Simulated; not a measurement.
A thermal frame of AlN (zinc blende; a metastable form), cell Al32N32, started from the crystal, held near 4 GPa [in the run: it stayed crystalline]. These are r2SCAN (plane waves, PAW) values and carry that method's errors.

```
Property                                           Value
-----------------  -------------------------------------
plane-wave cutoff                                 500 eV
k-points                                          Γ only
spin               not polarised; no spin-orbit coupling
```

A check of the k-sampling: on the last frame of the same run a denser mesh moved the r2SCAN forces by 0.010 eV/Å rms, the static pressure by 0.12 GPa and the free energy by -13 meV/atom.

```xyz
64
Lattice="8.7034 0.0000 0.0000 0.0000 8.7034 0.0000 0.0000 0.0000 8.7034" Properties=species:S:1:pos:R:3:forces:R:3 pbc="T T T"
N     1.1125    1.0971    3.3593   0.337  -0.776  -0.264
N     1.1563    3.2487    1.1361   0.232  -0.096  -0.122
N     3.3679    1.0520    1.1497  -0.546   0.096   0.101
N     3.2571    3.2458    3.3389   1.429  -0.677  -0.506
Al    0.0465   -0.0541   -0.0055   0.312   0.009   0.360
Al    0.0484    2.1652    2.2509   0.753   0.620   0.059
Al    2.2063    0.0051    2.2611  -0.281  -0.244  -0.858
Al    2.3146    2.1293    0.0513  -1.398   0.304  -0.019
N     1.1514    1.0449    7.6925   0.291   0.586  -1.186
N     1.1679    3.2386    5.5013  -0.402   0.091   0.794
N     3.3933    1.0648    5.5153  -0.705   0.364  -0.747
N     3.3345    3.3201    7.6889   0.535  -1.858   0.242
Al    0.0123   -0.0470    4.4364   1.098  -0.344  -0.413
Al   -0.0222    2.1819    6.5942   1.493  -0.928  -0.498
Al    2.2787   -0.0076    6.5217  -0.809  -0.210   1.090
Al    2.2539    2.1251    4.4135  -0.537   0.497   0.457
N     1.2022    5.4301    3.3560  -0.863  -0.486  -0.551
N     1.1920    7.5767    1.0521  -0.444   0.217   1.309
N     3.4116    5.3738    1.2105  -1.475   1.914   0.078
N     3.2763    7.6196    3.3072   0.560  -0.209  -0.035
Al    0.1093    4.3466    0.0050  -0.213  -0.268   0.788
Al    0.1197    6.4853    2.2152  -0.419   0.471   0.087
Al    2.2515    4.3289    2.2311  -0.618  -0.012   0.170
Al    2.3179    6.5432    0.0163   0.292  -0.245   1.236
N     1.2834    5.4497    7.6928  -1.728  -0.521  -0.322
N     1.1959    7.5335    5.4843  -0.369   0.839   0.370
N     3.3993    5.4362    5.5224  -0.758  -0.823  -0.395
N     3.3919    7.6703    7.7054  -1.137  -0.640  -0.776
Al    0.0763    4.4230    4.5298   0.161  -1.200  -1.377
Al    0.1016    6.4732    6.6194   0.172   1.633   0.573
Al    2.2507    4.3050    6.6177   0.636   0.645  -1.257
Al    2.2976    6.4476    4.4118  -0.044   0.856   0.286
N     5.5266    1.0338    3.3410  -0.449   0.926  -0.616
N     5.5182    3.2290    1.2059   0.031  -0.541  -0.713
N     7.7508    1.0606    1.1411  -0.777  -0.063   0.247
N     7.6789    3.2640    3.3807   1.008   0.769  -0.970
Al    4.4430   -0.0089    0.0401   0.517   0.430   0.692
Al    4.4148    2.1181    2.2266   0.111   0.487   0.827
Al    6.6408    0.0361    2.2552  -0.087  -1.427  -0.121
Al    6.6064    2.0950    0.0943  -0.457   0.537  -0.537
N     5.4889    1.0450    7.6340   0.618   0.833   0.263
N     5.5497    3.2658    5.4446  -0.819  -0.226   0.397
N     7.6403    1.0830    5.4248   0.549   0.133   0.934
N     7.6540    3.2199    7.6925  -0.189   0.731   0.110
Al    4.3940   -0.0264    4.3634   0.718  -0.527   0.609
Al    4.4316    2.1865    6.5742   0.373   0.365   0.044
Al    6.5670   -0.0042    6.4636  -0.351  -0.691   1.070
Al    6.6075    2.1805    4.3451  -0.634  -0.209   0.952
N     5.5594    5.4591    3.3150  -0.572  -0.994  -0.851
N     5.5046    7.6499    1.1750   0.554  -0.002  -0.484
N     7.6702    5.4058    1.1293   1.127   0.207  -0.428
N     7.6829    7.5671    3.3232   0.370  -0.184  -0.140
Al    4.3653    4.3247    0.1583   1.901  -0.395  -1.497
Al    4.4472    6.5884    2.2240  -0.094  -0.938   0.874
Al    6.6663    4.3101    2.1984  -0.956   0.447   1.103
Al    6.5486    6.4840    0.0987   0.270   0.769  -0.803
N     5.4699    5.4113    7.6864  -0.543   0.274   1.017
N     5.5009    7.5546    5.4258  -0.609   0.514   0.762
N     7.6939    5.4855    5.6083  -0.396  -1.787  -0.458
N     7.6071    7.6154    7.6358   0.664  -0.518   0.215
Al    4.4347    4.3206    4.3145   0.124   0.642   1.258
Al    4.3679    6.5633    6.6389   1.663  -0.875  -1.215
Al    6.5098    4.3270    6.6455   0.837   0.130  -0.599
Al    6.6068    6.4198    4.4547  -0.059   1.579  -0.618
```

Problem. At which temperature was this frame sampled?
(A) 480 K
(B) 1380 K
(C) 810 K
(D) 280 K

Solution. D, 280 K. The rms force component is 0.74 eV/Å.
